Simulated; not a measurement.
The reference is Rh in the fcc (Cu type) structure (space group Fm-3m, No. 225; a = 3.782 Å; relaxed with 0.1 eV smearing). Axes: x, y, z lie along the cube axes.

Calculations: Kohn–Sham DFT with the PBEsol functional, run with PAW and 420 eV plane waves, no spin-orbit coupling.

Strains are applied to the cell and any free atomic positions relax; under biaxial strain the out-of-plane vector relaxes too.

One change was made to it. Results:

The energy increases by 9.8 meV/atom.

**Question.** Which change produced these results?
A. biaxial strain −2.00 %, plane normal [001], relaxed out of plane
B. biaxial strain +3.00 %, plane normal [001], relaxed out of plane
C. biaxial strain +1.00 %, plane normal [001], relaxed out of plane
D. biaxial strain −1.50 %, plane normal [001], relaxed out of plane
E. biaxial strain +0.50 %, plane normal [001], relaxed out of plane

**Answer.** D, biaxial strain −1.50 %, plane normal [001], relaxed out of plane. The shortest interatomic distance, which lies in the strained plane, shrinks by 0.040 Å to 2.634 Å. For comparison, the energy relative to the base in the other runs: biaxial strain +1.00 %, plane normal [001], relaxed out of plane gives +4.0 meV/atom; biaxial strain +0.50 %, plane normal [001], relaxed out of plane gives +1.0 meV/atom; biaxial strain −2.00 %, plane normal [001], relaxed out of plane gives +18 meV/atom; biaxial strain +3.00 %, plane normal [001], relaxed out of plane gives +33 meV/atom.

Whether these cells are dynamically stable was not tested. All final runs are without spin polarisation. Rh lies near a magnetic instability that expansion can trigger; it was not tested.
